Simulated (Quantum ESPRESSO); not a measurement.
Output of a Quantum ESPRESSO run (abridged):

```
     Message from routine setup:
     using ibrav=0 with symmetry is DISCOURAGED, use correct ibrav instead
     G-vector sticks info
     --------------------
     sticks:   dense  smooth     PW     G-vecs:    dense   smooth      PW
     Sum         313     253     91                 3839     2733     561

     bravais-lattice index     =            0
     lattice parameter (alat)  =       4.8446  a.u.
     unit-cell volume          =      80.4008 (a.u.)^3
     number of atoms/cell      =            2
     number of atomic types    =            1
     number of electrons       =         8.00
     number of Kohn-Sham states=           10
     kinetic-energy cutoff     =      40.0000  Ry
     charge density cutoff     =     200.0000  Ry
     scf convergence threshold =      1.0E-11
     mixing beta               =       0.7000
     number of iterations used =            8  plain     mixing
     Exchange-correlation= SLA  PZ   NOGX NOGC
                           (   1   1   0   0   0   0   0)

     crystal axes: (cart. coord. in units of alat)
               a(1) = (   0.000000   0.707107   0.707107 )
               a(2) = (   0.707107   0.000000   0.707107 )
               a(3) = (   0.707107   0.707107   0.000000 )

     reciprocal axes: (cart. coord. in units 2 pi/alat)
               b(1) = ( -0.707107  0.707107  0.707107 )
               b(2) = (  0.707107 -0.707107  0.707107 )
               b(3) = (  0.707107  0.707107 -0.707107 )

     ./c_lda_v1.2.uspp.F.UPF
     Pseudo is Ultrasoft + core correction, Zval =  4.0
     Using radial grid of  721 points,  4 beta functions with:
     Q(r) pseudized with  8 coefficients,  rinner =    1.100   1.100   1.100

     atomic species   valence    mass     pseudopotential
     C                 4.00    12.01100     C ( 1.00)

     48 Sym. Ops., with inversion, found (24 have fractional translation)

   Cartesian axes

     site n.     atom                  positions (alat units)
         1        C      tau(   1) = (   0.7071068   0.7071068   0.7071068  )
         2        C      tau(   2) = (   1.0606602   1.0606602   1.0606602  )

     number of k points=    84
                       cart. coord. in units 2pi/alat
        k(    1) = (   0.0000000   0.0000000   0.0000000), wk =   0.0009103
        k(    2) = (   0.0543928   0.0543928  -0.0543928), wk =   0.0072827
        k(    3) = (   0.1087857   0.1087857  -0.1087857), wk =   0.0072827
   [... 81 lines left out ...]

     Dense  grid:     3839 G-vectors     FFT dimensions: (  24,  24,  24)

     Smooth grid:     2733 G-vectors     FFT dimensions: (  20,  20,  20)

     Initial potential from superposition of free atoms

     starting charge       7.9999, renormalised to       8.0000

     Self-consistent Calculation

     iteration #  1     ecut=    40.00 Ry     beta= 0.70
     Davidson diagonalization with overlap
     ethr =  1.00E-02,  avg # of iterations =  4.0

     total energy              =     -23.04004592 Ry
     estimated scf accuracy    <       0.11133051 Ry

     iteration #  2     ecut=    40.00 Ry     beta= 0.70
     Davidson diagonalization with overlap
     ethr =  1.39E-03,  avg # of iterations =  1.2

     total energy              =     -23.05006536 Ry
     estimated scf accuracy    <       0.00173909 Ry

     iteration #  3     ecut=    40.00 Ry     beta= 0.70
     Davidson diagonalization with overlap
     ethr =  2.17E-05,  avg # of iterations =  3.5

     total energy              =     -23.05024985 Ry
     estimated scf accuracy    <       0.00005268 Ry

   [... 2 blocks of this kind left out ...]

     iteration #  6     ecut=    40.00 Ry     beta= 0.70
     Davidson diagonalization with overlap
     ethr =  4.59E-11,  avg # of iterations =  1.5

     total energy              =     -23.05025353 Ry
     estimated scf accuracy    <          5.4E-10 Ry

     iteration #  7     ecut=    40.00 Ry     beta= 0.70
     Davidson diagonalization with overlap
     ethr =  6.78E-12,  avg # of iterations =  1.1

     End of self-consistent calculation

          k = 0.0000 0.0000 0.0000 (   331 PWs)   bands (ev):

    -8.4385  12.2300  12.2300  12.2300  17.6358  17.6358  17.6358  24.6866
    30.6111  38.3755

          k = 0.0544 0.0544-0.0544 (   335 PWs)   bands (ev):

    -8.2803  11.2175  11.9666  11.9666  17.9794  17.9794  18.2174  24.8289
    30.8736  36.3311

   [... 82 blocks of this kind left out ...]

     highest occupied, lowest unoccupied level (ev):    12.2300   16.2317

!    total energy              =     -23.05025353 Ry
     estimated scf accuracy    <          5.4E-14 Ry

     The total energy is the sum of the following terms:
     one-electron contribution =       7.40534027 Ry
     hartree contribution      =       1.96630689 Ry
     xc contribution           =      -7.26210049 Ry
     ewald contribution        =     -25.15980020 Ry

     convergence has been achieved in   7 iterations

     Forces acting on atoms (cartesian axes, Ry/au):

     atom    1 type  1   force =     0.00000000   -0.00000000    0.00000000
     atom    2 type  1   force =    -0.00000000    0.00000000   -0.00000000

     Total force =     0.000000     Total SCF correction =     0.000000

          total   stress  (Ry/bohr**3)                   (kbar)     P=     -317.09
  -0.00215557   0.00000000   0.00000000         -317.09        0.00        0.00
   0.00000000  -0.00215557   0.00000000            0.00     -317.09        0.00
   0.00000000   0.00000000  -0.00215557            0.00        0.00     -317.09

   JOB DONE.
```

What input produced this log?

Other spellings and defaults could give the same log, and not every line can be read from it. The input that was run (DFT, LDA (PZ), plane waves, GBRV 1.5 ultrasoft (LDA) pseudopotentials):

```fortran
&CONTROL
    calculation = 'scf'
    prefix = 'c'
    outdir = './tmp/'
    pseudo_dir = './'
    tprnfor = .true.
    tstress = .true.
/
&SYSTEM
    ibrav = 0
    nat = 2
    ntyp = 1
    ecutwfc = 40
    ecutrho = 200
    occupations = 'fixed'
    nbnd = 10
/
&ELECTRONS
    conv_thr = 1.0e-11
/
ATOMIC_SPECIES
C     12.0110  c_lda_v1.2.uspp.F.UPF
ATOMIC_POSITIONS {angstrom}
C     1.812778000    1.812778000    1.812778000
C     2.719167000    2.719167000    2.719167000
K_POINTS {automatic}
13 13 13  0 0 0
CELL_PARAMETERS {angstrom}
   0.000000000     1.812778000     1.812778000
   1.812778000     0.000000000     1.812778000
   1.812778000     1.812778000     0.000000000
```

The starting cell comes from a database of computed structures (which also holds hypothetical and non-ambient phases and stackings), without a prior relaxation at this level. Its lattice was rescaled by a random factor within 2.5 % of one. With a pressure of about -32 GPa the cell is away from its equilibrium volume at this level.
